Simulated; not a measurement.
The reference is Si in the diamond structure (space group Fd-3m, No. 227; a = 5.434 Å). Axes: x, y, z lie along the cube axes.

All numbers come from plane-wave PAW DFT at the PBEsol level (unnamed code 420 eV), scalar-relativistic without spin-orbit coupling.

Before the change:

The band gap is 0.47 eV, the smallest direct gap comes out as 2.52 eV and the shortest interatomic distance is 2.353 Å.

Perturbation: a pure shear with ε_xy = ε_yx = 0.0029, atoms relaxed at fixed cell.

**Question.** Estimate the effect on the smallest direct gap and shortest interatomic distance.

**Answer.** The smallest direct gap drops by 0.06 eV, from 2.52 eV to 2.46 eV; the shortest interatomic distance shrinks by 0.002 Å, from 2.353 Å to 2.351 Å.

Only the sheared cell carries an imposed strain; the reference cell is relaxed. Stability against distortions was not tested.
